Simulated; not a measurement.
This concerns the surface energy of the Tl(0001) slab, the mean of its two faces. Reaction: 16 Tl (hcp) → cell A.

Cell A: a slab of Tl (hcp, P6₃/mmc) cut along (0001), 16 atoms, hexagonal cell of 3.59 Å (11.2 Å²), symmetry P-3m1, 42.1 Å thick under 16 Å of vacuum, in-plane vectors held at the crystal's; planes from bottom to top: Tl × 16; all atoms within 0.5 Å of the crystal's sites, so no reconstruction; spin state with PBE: run without spin, k-point mesh 15×15×1.
```
Tl
1.0
    3.58838     0.00000     0.00000
    1.79419     3.10763     0.00000
    0.00000     0.00000    57.88542
Tl
16
Direct
  0.66667   0.66667   0.13622
  0.00000   0.00000   0.18494
  0.66667   0.66667   0.23246
  0.00000   0.00000   0.28109
  0.66667   0.66667   0.32999
  0.00000   0.00000   0.37860
  0.66667   0.66667   0.42704
  0.00000   0.00000   0.47566
  0.66667   0.66667   0.52434
  0.00000   0.00000   0.57296
  0.66667   0.66667   0.62140
  0.00000   0.00000   0.67001
  0.66667   0.66667   0.71891
  0.00000   0.00000   0.76754
  0.66667   0.66667   0.81506
  0.00000   0.00000   0.86378
```

Reference: Tl (hcp, P6₃/mmc), 2 atoms in the cell, a perfect crystal on lattice vectors that match the other cells', k-point mesh 15×15×8 on the run's own vectors.

All numbers come from an electronic-structure code, plane waves with PAW, the program's default PAW set, cutoff 420 eV, 500 eV for r2SCAN. The structures are at rest with PBE, within the held lattices; other levels are single points on them. Neutral cells; Fermi-Dirac smearing of at most 0.10 eV in the solids, energies taken to zero width. The lattices are those relaxed with PBE, so at other levels the solids can be strained, which adds to the spread. A dispersion term (D3(BJ), or D4 for r2SCAN) was computed beside these levels and is taken off wherever the name lacks it. Static lattices, no vibrational contributions. No structure search was made; lower ones may exist. Spin-orbit coupling is left out. Values are for these cell sizes.

Problem. Estimate the value that r2SCAN returns for this input.

Solution. 0.33 J/m², for 16 Tl (hcp) → cell A.

Problem. List the value at the remaining levels and say how far they part.

Solution. 
```
Level  value (J/m²)  less r2SCAN
-----  ------------  -----------
PBE            0.25        -0.08
```

The levels span 0.08 J/m², from PBE (0.25) to r2SCAN (0.33).
